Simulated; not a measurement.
```
CELL_PARAMETERS angstrom
      2.52547     0.00000     0.00000
     -1.26273     2.18712     0.00000
      0.00000     0.00000    22.73754
ATOMIC_POSITIONS crystal
  C  0.00000 0.00000 0.00014
  C  0.00000 0.00000 0.06909
  C  0.33333 0.66667 0.09194
  C  0.33333 0.66667 0.15989
  C  0.66667 0.33333 0.18257
  C  0.66667 0.33333 0.25058
  C  0.00000 0.00000 0.27325
  C  0.00000 0.00000 0.34127
  C  0.33333 0.66667 0.36394
  C  0.33333 0.66667 0.43196
  C  0.66667 0.33333 0.45463
  C  0.66667 0.33333 0.52264
  C  0.00000 0.00000 0.54532
  C  0.00000 0.00000 0.61333
  C  0.33333 0.66667 0.63600
  C  0.33333 0.66667 0.70402
  C  0.66667 0.33333 0.72669
  C  0.66667 0.33333 0.79470
  C  0.00000 0.00000 0.81738
  C  0.00000 0.00000 0.88534
  C  0.33333 0.66667 0.90818
  C  0.33333 0.66667 0.97714
```

Calculation: PBE (plane waves to 420 eV, PAW). No spin–orbit coupling; PBE gaps are too small against experiment. Its k-point mesh 9×9×2, Fermi–Dirac width 0.01 eV.

**Question.** This stack holds a planar fault. Which, and at what energy?

**Answer.** 1 × intrinsic fault in 3C of C, layers hccccccccch; about 259 mJ/m² each.
